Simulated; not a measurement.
A 97-atom cell of Mg on the Ga site + 1 H in wurtzite GaN, charge 0, off equilibrium (a step of a relaxation). Computed with PBE, PAW (plane waves to 420 eV). 2×2×2 shifted k-points, no spin polarisation. The relaxation began from host sites, with small random moves. Other starts of this defect can end lower.

```
97
Lattice="9.655 0.000 0.000 0.000 11.149 0.000 0.000 0.000 10.486" Properties=species:S:1:pos:R:3 pbc="T T T"
Mg    -0.009     1.436     5.333
Ga    -0.056     3.706     2.639
Ga     1.602     0.988     2.614
Ga     1.603     4.619     5.294
N      0.046     1.873     2.009
N      0.023     3.966     4.453
N      1.635     0.889     4.632
N      1.611     4.641     1.981
Ga    -0.006     1.853    10.481
Ga     0.019     3.715     7.920
Ga     1.626     0.969     7.904
Ga     1.614     4.653    10.484
N     -0.001     1.873     7.158
N     -0.001     3.723     9.832
N      1.605     0.921     9.840
N      1.590     4.598     7.249
Ga     0.001     7.438     5.248
Ga    -0.008     9.292     2.624
Ga     1.615     6.505     2.626
Ga     1.596    10.262     5.282
N      0.003     7.434     1.965
N      0.056     9.272     4.602
N      1.606     6.500     4.602
N      1.609    10.213     1.979
Ga    -0.004     7.427    10.489
Ga     0.007     9.285     7.862
Ga     1.601     6.508     7.865
Ga     1.611    10.211    10.485
N      0.004     7.436     7.224
N     -0.003     9.298     9.843
N      1.605     6.497     9.835
N      1.620    10.277     7.232
Ga     3.231     1.805     5.217
Ga     3.221     3.715     2.611
Ga     4.830     0.920     2.618
Ga     4.829     4.648     5.233
N      3.210     1.859     1.970
N      3.219     3.693     4.650
N      4.827     0.920     4.598
N      4.835     4.648     1.969
Ga     3.210     1.858    10.488
Ga     3.212     3.716     7.856
Ga     4.829     0.924     7.855
Ga     4.819     4.647    10.483
N      3.189     1.815     7.186
N      3.219     3.711     9.831
N      4.833     0.936     9.836
N      4.836     4.649     7.216
Ga     3.221     7.431     5.250
Ga     3.219     9.283     2.623
Ga     4.833     6.510     2.617
Ga     4.831    10.227     5.246
N      3.217     7.427     1.980
N      3.213     9.297     4.599
N      4.829     6.498     4.602
N      4.828    10.218     1.982
Ga     3.213     7.427    10.479
Ga     3.226     9.295     7.862
Ga     4.820     6.504     7.858
Ga     4.835    10.223    10.481
N      3.211     7.437     7.214
N      3.214     9.285     9.843
N      4.824     6.502     9.830
N      4.827    10.229     7.220
Ga     6.413     1.817     5.205
Ga     6.428     3.716     2.618
Ga     8.026     0.901     2.571
Ga     8.059     4.602     5.202
N      6.432     1.851     1.975
N      6.474     3.755     4.567
N      8.077     0.970     4.626
N      8.049     4.650     1.966
Ga     6.432     1.864    10.479
Ga     6.431     3.711     7.867
Ga     8.017     0.976     7.887
Ga     8.042     4.638    10.482
N      6.422     1.915     7.230
N      6.430     3.714     9.843
N      8.052     0.923     9.836
N      7.994     4.651     7.188
Ga     6.434     7.425     5.245
Ga     6.441     9.287     2.627
Ga     8.041     6.498     2.624
Ga     8.041    10.239     5.298
N      6.442     7.439     1.977
N      6.445     9.290     4.598
N      8.051     6.507     4.602
N      8.046    10.228     1.970
Ga     6.444     7.431    10.490
Ga     6.438     9.300     7.862
Ga     8.053     6.505     7.857
Ga     8.055    10.221    10.483
N      6.437     7.441     7.220
N      6.430     9.297     9.837
N      8.043     6.496     9.841
N      8.088    10.245     7.251
H     -0.026     3.089     4.841
```

### Question
Which atoms (counted from 1) feel the largest forces, and how much energy is released by the end of this relaxation?

### Answer

```
atom     Fx     Fy     Fz  size (eV/Å)
----  -----  -----  -----  -----------
N71   -3.63  -1.41  -2.16         4.45
Ga2    0.85   0.36  -2.89         3.04
N13   -0.09   0.64   2.77         2.84
Ga68  -1.37   1.89   1.14         2.59
N7     1.63   0.26  -1.83         2.47
Ga4    1.56   1.31  -0.05         2.04
```
Relaxation lowers the energy by 2.05 eV.
